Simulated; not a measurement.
Band offsets of CdTe less MgTe at a (001) junction, both in the zinc blende type (MgTe held in this type, which need not be the stable form) on the lattice of CdTe strained by +2 %, plain interfaces, from a 6/6 superlattice relaxed at PBE. Every level ran on that geometry; hybrids on coarser meshes.

Methods: PBE (plane waves to 420 eV, PAW); HSE06 (plane waves to 420 eV, PAW); HSE06 with spin-orbit coupling (plane waves to 420 eV, PAW). Geometries and values that name no level are of the first. Values not marked SOC have no spin–orbit coupling. Its k-point mesh 5×5×1, Fermi–Dirac width 0.01 eV. HSE06 ran on meshes of its own (4×4×3, 4×4×1); its edges and gaps are taken over the mesh and over extra points off it, mostly where PBE has its edges.

| level | valence offset (eV) | conduction offset (eV) | alignment |
|---|---|---|---|
| PBE | +0.48 | -1.14 | type I |
| HSE06 edges, PBE line-up | … | … | … |
| HSE06 | … | … | – |
| HSE06+SOC | … | … | … |

Problem. Fill in the missing entries.

Solution. 
- HSE06 edges, PBE line-up, valence offset (eV): +0.54
- HSE06 edges, PBE line-up, conduction offset (eV): -1.08
- HSE06 edges, PBE line-up, alignment: type I
- HSE06, valence offset (eV): +0.51
- HSE06, conduction offset (eV): -1.10
- HSE06+SOC, valence offset (eV): +0.55
- HSE06+SOC, conduction offset (eV): -1.10
- HSE06+SOC, alignment: type I

Against the last row, PBE's valence offset differs by -0.07 eV and its conduction offset by -0.04 eV (PBE less that row).
